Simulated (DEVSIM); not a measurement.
System: Pd/ZrO2/n-In0.53Ga0.47As capacitor, at 300 K.

Layer 1 from the left is ZrO2, thickness (nm) 3.50. Layer 2 from the left is In0.53Ga0.47As, thickness (nm) 2000, Nd (cm⁻³) 7.8e16.

Metal gate on the left, work function 5.2 eV. Fixed charge at the semiconductor interface 0 cm⁻² (in units of +e); no interface traps.

This is a model device: material constants are rounded textbook-type values typed into the input, and sizes, dopings and lifetimes were drawn at random. Values at 300 K.

ZrO2: gap (eV) 5.7, affinity (eV) 2.6, permittivity 25. In0.53Ga0.47As: gap (eV) 0.74, affinity (eV) 4.51, permittivity 13.9, Nc (cm⁻³) 2.1e17, Nv (cm⁻³) 7.7e18.

DEVSIM, 1D Poisson equation in equilibrium, Boltzmann statistics, complete ionisation; no quantum confinement or tunnelling. Metal contacts follow the ideal Schottky-Mott rule: no Fermi-level pinning, no interface dipoles.

**Question.** What does the simulation give for the threshold voltage (band bending 2φF)?

**Answer.** threshold voltage (band bending 2φF) 0.05 V.
